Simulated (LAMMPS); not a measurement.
Symmetric tilt boundaries about [1-10] in CdTe (zinc blende) at 0 K, each the lowest of many starting structures.

Model: classical force field (static), pair style bop, file CdTe.bop.table; code LAMMPS.

```
rotation (°)      energy   Σ  plane
------------  ----------  --  -----
38.9          0.656 J/m²   9  (114)
70.5          0.568 J/m²   3  (112)
109           0.000 J/m²   3  (111)
130           0.445 J/m²  11  (332)
```

The (111) boundary is the coherent twin. Its zero energy comes from the potential's short range, which doesn't see the change of stacking; in real CdTe the twin costs a small energy.

Caution: in zinc blende a boundary also has a polarity, which the axes of the two grains fix.

Caution (rows 38.9, 70.5 and 130): only one start reached the lowest energy, so a lower structure may have been missed.
